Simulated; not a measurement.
# Unnamed-code run on the (111) slab of Na (cut from a parent of space group no. 229; 6 atoms in the cell): self-consistent single point

Method: PBE, PAW files (plane waves; the unnamed code).

Input as run:

Unnamed-code input:
```yaml
# Na
crystal:
  lattice:
    - [5.95108100, 0.00000000, 0.00000000]
    - [2.97554100, 5.15378800, 0.00000000]
    - [0.00000000, 0.00000000, 22.07380000]
  atoms:
    - { symbol: Na, position: [0.98016100, 0.64234400, 0.41709400] }
    - { symbol: Na, position: [0.65777100, 0.29090100, 0.36344500] }
    - { symbol: Na, position: [0.64742900, 0.30841900, 0.52745000] }
    - { symbol: Na, position: [0.31356500, 0.96966700, 0.47374800] }
    - { symbol: Na, position: [0.32237600, 0.96143900, 0.63794900] }
    - { symbol: Na, position: [0.97869800, 0.62723000, 0.58031400] }
basis:
  ecutwfc: 420.0
kpoints:
  mp_grid: { grid: [4, 4, 1] }
hamiltonian:
  xc: pbe
  pseudopotentials: { paw: { folder: ./paw }, kind: paw }
scf:
  occupations: { method: gaussian, width: 0.05 }
output:
  forces: true
  eigenvalues: true
  stress: true
```

Log, with long lists cut:

```
WARN dft: RAYON_NUM_THREADS=1 ignored (pool sized by the plan → 1); use --threads N
Pseudopotentials: kind: paw
Pseudopotential: Na, paw, valence charge 9
Crystal: 6 atoms, lattice volume = 677.017 Å³
Basis set: ecut = 420 eV, 13201 PW (Γ), exchange–correlation on 80×80×300 points (8 copies of the dense FFT grid, shifted against one another)
Bands: 33, of which v1, the nominal top of the filled ones, is band 27 counted from 1 (26 counted from 0)
Symmetry: 1 space group operations
Space group: P1 (ITA 1), of the structure as read, at distance tolerance 8.8e-5 Å
k-points: 10 of 16 (time reversal used)
Initial density: superposition of atomic densities (neutral atoms: chi_scale 0, normalization atom)
Initial wavefunctions: pseudopotential atomic-orbital guess
Eigensolver: davidson
Functional: x = pbe(κ = 0.804, μ = 0.2195149727645171), c = pbe(β = 0.06672455060314922)
SCF iter   1: F=—  HF=-8917.907689 eV  |F-HF|=—  |Δ(HF+E_count)|=         —  Δρ=4.25e-3  dr2=1.77e0  ethr=3.10e-3  ⟨swp⟩=11.7  Hψ=1984  notcnv=0
all-band conjugate gradients solve this SCF's bands
preconditioner: auto → LDOS
SCF iter   2: F=—  HF=-8917.434616 eV  |F-HF|=—  |Δ(HF+E_count)|=   4.73e-1  Δρ=2.26e-3  dr2=9.20e-2  ethr=3.10e-3  ⟨swp⟩=3.6  Hψ=495  notcnv=0  defer=12
SCF iter   3: F=—  HF=-8917.459565 eV  |F-HF|=—  |Δ(HF+E_count)|=   2.49e-2  Δρ=1.26e-3  dr2=2.98e-2  ethr=1.70e-4  ⟨swp⟩=2.7  Hψ=585  notcnv=0  defer=12
SCF iter   4: F=—  HF=-8917.458456 eV  |F-HF|=—  |Δ(HF+E_count)|=   1.11e-3  Δρ=8.99e-4  dr2=9.03e-3  ethr=5.52e-5  ⟨swp⟩=2.7  Hψ=588  notcnv=0  defer=12
SCF iter   5: F=—  HF=-8917.456794 eV  |F-HF|=—  |Δ(HF+E_count)|=   1.66e-3  Δρ=1.92e-4  dr2=8.02e-4  ethr=1.67e-5  ⟨swp⟩=2.3  Hψ=563  notcnv=0  defer=12
SCF iter   6: F=—  HF=-8917.456781 eV  |F-HF|=—  |Δ(HF+E_count)|=   1.33e-5  Δρ=7.17e-5  dr2=9.88e-5  ethr=1.48e-6  ⟨swp⟩=2.0  Hψ=353  notcnv=0  defer=12
SCF iter   7: F=—  HF=-8917.456822 eV  |F-HF|=—  |Δ(HF+E_count)|=   4.16e-5  Δρ=5.47e-5  dr2=7.39e-5  ethr=1.83e-7  ⟨swp⟩=2.0  Hψ=513  notcnv=0  defer=12
SCF iter   8: F=—  HF=-8917.456814 eV  |F-HF|=—  |Δ(HF+E_count)|=   8.03e-6  Δρ=1.82e-5  dr2=7.46e-6  ethr=1.37e-7  ⟨swp⟩=2.7  Hψ=547  notcnv=0  defer=12
SCF iter   9: F=—  HF=-8917.456815 eV  |F-HF|=—  |Δ(HF+E_count)|=   8.75e-7  Δρ=7.70e-6  dr2=1.21e-6  ethr=1.38e-8  ⟨swp⟩=2.0  Hψ=351  notcnv=0  defer=12
SCF iter  10: F=—  HF=-8917.456815 eV  |F-HF|=—  |Δ(HF+E_count)|=   3.59e-7  Δρ=4.77e-6  dr2=3.82e-7  ethr=2.24e-9  ⟨swp⟩=2.0  Hψ=437  notcnv=0  defer=12
SCF iter  11: F=-8917.456816 eV  HF=-8917.456815 eV  |F-HF|=1.30e-8  |Δ(HF+E_count)|=   3.98e-8  Δρ=1.12e-6  dr2=3.30e-8  ethr=1.85e-10  ⟨swp⟩=13.3  Hψ=1730  notcnv=0
SCF 1 converged in 11 iterations: F = -8917.456816 eV  dr2 = 3.30e-8
SCF converged after 11 iterations
Free energy (F): -8917.456816 eV
Harris-Foulkes:  -8917.456815 eV  (|F-HF|=1.30e-8)
Internal energy: -8917.441152 eV  (E = F + TS)
E sigma→0 (E₀):  -8917.448984 eV
Entropy (-TS):   -0.015663 eV (-2.611 meV/atom)
Fermi energy:    -1.208080 eV
--- Per-component energies (eV) ---
  E_band       = -1605.253014
  E_kinetic    = 676.523012
  E_local      = -24142.140456  (includes V_loc(G=0)·N_el)
  E_nonlocal   = 1668.709104
  E_hartree    = 10532.190561
  E_xc         = -216.456439
  E_vxc        = -278.122871  (∫ρ·V_xc dr)
  E_paw        = -1760.853509  (= ΣΔE_a)
  E_vpaw       = -594.616896  (= ΣTr[D̂ρ^β])
  E_aug_tail   = 0.000088  (compensation charges beyond the density's cutoff)
  E_ewald      = 4324.586488
  E_smearing   = -0.015663  (= −TS)
  E_closure    = -0.000000  (closes the sum)
  Σ components = -8917.456816   (vs F -8917.456816, Δ=0.00e0)
--- Forces (eV/Å), atoms counted from 1 ---
  atom   1  Na    -0.00425216    -0.03865804     0.07453766
  atom   2  Na    -0.00117626     0.03491133     0.14719164
  atom   3  Na    -0.02295046    -0.03421914     0.05845843
  atom   4  Na     0.01016156     0.01013976    -0.06751878
  atom   5  Na    -0.01863427     0.00062362    -0.15900973
  atom   6  Na     0.03685291     0.02720147    -0.05365248
  max |Σ_I F_I| component: 6.73e-6 eV/Å
--- Stress (GPa, compression-positive) ---
       -0.063350      -0.002236       0.000029
       -0.002236      -0.048449      -0.002597
        0.000029      -0.002597      -0.256772
  P = ⅓ Tr σ = -0.1229 GPa (-1.229 kbar)
  The stress holds the Pulay correction. Without it, at fixed plane waves, as pw.x and ABINIT print it: P = -0.1243 GPa
--- Band table (eV; the first three rows and the last of 10) ---
  k-point 0: bands = ["-54.5955", "-54.5775", "-54.1198", "-54.1088", "-54.0130", "-54.0085", "-26.5195", "-26.5105", "-26.5102", "-26.5016", "-26.4934", "-26.4921", "-26.0557", "-26.0384", "-26.0363", "-26.0356", "-26.0258", "-26.0245", "-25.9398", [...]
  k-point 1: bands = ["-54.5955", "-54.5775", "-54.1198", "-54.1088", "-54.0130", "-54.0086", "-26.5195", "-26.5105", "-26.5102", "-26.5016", "-26.4934", "-26.4921", "-26.0557", "-26.0384", "-26.0363", "-26.0357", "-26.0259", "-26.0245", "-25.9398", [...]
  k-point 2: bands = ["-54.5955", "-54.5775", "-54.1198", "-54.1088", "-54.0129", "-54.0086", "-26.5195", "-26.5106", "-26.5102", "-26.5017", "-26.4934", "-26.4922", "-26.0558", "-26.0384", "-26.0363", "-26.0358", "-26.0260", "-26.0245", "-25.9401", [...]
  k-point 9: bands = ["-54.5955", "-54.5775", "-54.1198", "-54.1088", "-54.0129", "-54.0086", "-26.5195", "-26.5106", "-26.5102", "-26.5016", "-26.4934", "-26.4921", "-26.0558", "-26.0385", "-26.0365", "-26.0355", "-26.0256", "-26.0247", "-25.9403", [...]
```

The run converged in 11 iterations.

The starting cell comes from a database of computed structures (which also holds hypothetical and non-ambient phases and stackings), without a prior relaxation at this level. The slab is cut from that crystal, and its faces are unrelaxed. Its atoms were displaced at random.
